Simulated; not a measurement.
## Ir, response to strain

Take Ir in the fcc (Cu type) structure (space group Fm-3m, No. 225; a = 3.831 Å; relaxed with 0.1 eV smearing) as the base. Axes: x, y, z lie along the cube axes.

Strains are applied to the cell and any free atomic positions relax; under biaxial strain the out-of-plane vector relaxes too.

Computed with PBEsol, spin-orbit coupling left out.

Candidates:
(a) biaxial strain −1.67 %, plane normal [111], relaxed out of plane
(b) biaxial strain +0.83 %, plane normal [111], relaxed out of plane
(c) biaxial strain −2.08 %, plane normal [111], relaxed out of plane
(d) biaxial strain −1.25 %, plane normal [111], relaxed out of plane
(e) biaxial strain −0.83 %, plane normal [111], relaxed out of plane

Order them by out-of-plane strain, highest first.

(c) biaxial strain −2.08 %, plane normal [111], relaxed out of plane (+1.09 %), (a) biaxial strain −1.67 %, plane normal [111], relaxed out of plane (+0.87 %), (d) biaxial strain −1.25 %, plane normal [111], relaxed out of plane (+0.65 %), (e) biaxial strain −0.83 %, plane normal [111], relaxed out of plane (+0.43 %), (b) biaxial strain +0.83 %, plane normal [111], relaxed out of plane (-0.42 %)

Stability against distortions was not tested. The final runs are not spin-polarised.
